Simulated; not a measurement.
Start of a relaxation of (Ga,In)P alloy cell Ga3InP4 (wurtzite start), prepared with a machine-learned potential:

```xyz
16
Lattice="7.9049 0.0000 0.0000 0.0000 6.8339 0.0000 0.0000 0.0000 6.4880" Properties=species:S:1:pos:R:3 pbc="T T T"
Ga    -0.0943     2.2805     0.0022
Ga     4.0468     2.2805     0.0022
In     1.9762     5.6591    -0.0099
Ga     5.9287     5.7193     0.0300
In     1.9762     1.1747     3.2341
Ga     5.9287     1.1146     3.2740
Ga     4.0468     4.5534     3.2462
Ga    -0.0943     4.5534     3.2462
P     -0.1199     2.3239     2.3912
P      4.0724     2.3239     2.3912
P      1.9762     5.5569     2.5379
P      5.9287     5.7246     2.4131
P      1.9762     1.2770     5.7820
P      5.9287     1.1093     5.6571
P      4.0724     4.5100     5.6352
P     -0.1199     4.5100     5.6352
```

Calculation: PBE (plane waves to 420 eV, PAW). Spin–orbit coupling is left out. Its k-point mesh 3×4×4, Fermi–Dirac width 0.01 eV.

Held fixed: nothing of the cell; free forces relaxed under 0.03 eV/Å.

Problem. What does it relax into, and how much energy is released?

Solution. The energy falls by 0.043 eV, and the end has space group Pmc2_1, which the start had and the run cannot lower.

```xyz
16
Lattice="7.9331 0.0000 0.0000 0.0000 6.8554 0.0000 0.0000 0.0000 6.5148" Properties=species:S:1:pos:R:3 pbc="T T T"
Ga    -0.0732     2.3048     0.0036
Ga     4.0397     2.3048     0.0036
In     1.9833     5.6847     0.0131
Ga     5.9498     5.7165    -0.0015
In     1.9833     1.1708     3.2705
Ga     5.9498     1.1389     3.2559
Ga     4.0397     4.5506     3.2610
Ga    -0.0732     4.5506     3.2610
P     -0.1151     2.3293     2.3995
P      4.0817     2.3293     2.3995
P      1.9833     5.5656     2.5671
P      5.9498     5.7484     2.4134
P      1.9833     1.2898     5.8245
P      5.9498     1.1070     5.6708
P      4.0817     4.5261     5.6569
P     -0.1151     4.5261     5.6569
```
